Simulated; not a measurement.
**CH3 on the 1x1 (111) surface of fcc Pd, one in a 2x2 cell, started at the site 'top Pd'**

Method: r2SCAN, at the PBE geometry and the start's symmetry (plane waves to 500 eV, PAW).

Model: 20-atom slab, 6.8 Å thick at the start under the adsorbate (thin: gaps and levels are the slab's own), 6x6x1 mesh, Fermi-Dirac 0.1 eV, dipole correction, single point; on the structure that PBE left under its start's symmetry; spin-polarised (the moment sits on the Pd atoms, which r2SCAN makes ferromagnetic, though real bulk Pd is a paramagnet), no spin-orbit, no U, no dispersion correction. The program's check for a lower electronic state was not made. At the end it is bonded to Pd. In PBE it is, or lies within 0.03 eV of, the lowest of the starts that converged; the order may differ at this level.

```json
{
 "adsorption energy against CH4(g) − ½ H2(g) at the same level": "0.35 eV",
 "work_function_of_the_top_face": "4.64 eV",
 "change_of_the_work_function": "-0.59 eV",
 "change_of_the_step_from_the_bottom_to_the_top_vacuum_level_against_the_clean_slab": "-0.55 eV",
 "height of the binding atom over the mean of the host atoms within 0.3 Å of the top one": "2.171 Å",
 "magnetic_moment_of_the_cell": "5.58 μB",
 "nearest_host_atoms_of_the_binding_atom": "Pd at 2.05 Å, Pd at 3.56 Å, Pd at 3.56 Å",
 "cost": "very roughly 30 core-minutes"
}
```

A negative adsorption energy means that the adsorbate is more stable on the surface than in its reference.
